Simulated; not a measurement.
**GaP: response to strain**

Take GaP in the zinc blende structure (space group F-43m, No. 216) as the base.

```yaml
crystal:
  lattice:
    - [0.00000, 2.71928, 2.71928]
    - [2.71928, 0.00000, 2.71928]
    - [2.71928, 2.71928, 0.00000]
  atoms:
    - { symbol: Ga, position: [0.00000, 0.00000, 0.00000] }
    - { symbol: P, position: [0.25000, 0.25000, 0.25000] }
```

Cartesian axes are those of the cell as printed.

Strains are applied to the cell and any free atomic positions relax; under biaxial strain the out-of-plane vector relaxes too.

Level of theory: PBEsol (PAW; 420 eV plane waves; without spin-orbit coupling).

Candidates:
(a) biaxial strain +1.50 %, plane normal [001], relaxed out of plane
(b) biaxial strain +1.00 %, plane normal [001], relaxed out of plane
(c) biaxial strain −1.50 %, plane normal [001], relaxed out of plane
(d) biaxial strain −1.00 %, plane normal [001], relaxed out of plane
(e) biaxial strain +2.50 %, plane normal [001], relaxed out of plane

Notes on the quantities. in-plane stress: mean in-plane stress (compression positive).

Question: Order them by in-plane stress, highest first.

Answer: (c) biaxial strain −1.50 %, plane normal [001], relaxed out of plane (+2.2 GPa), (d) biaxial strain −1.00 %, plane normal [001], relaxed out of plane (+1.5 GPa), (b) biaxial strain +1.00 %, plane normal [001], relaxed out of plane (-1.4 GPa), (a) biaxial strain +1.50 %, plane normal [001], relaxed out of plane (-2.0 GPa), (e) biaxial strain +2.50 %, plane normal [001], relaxed out of plane (-3.2 GPa)

Gaps are read on the SCF mesh and a high-symmetry path. Stability against distortions was not tested.
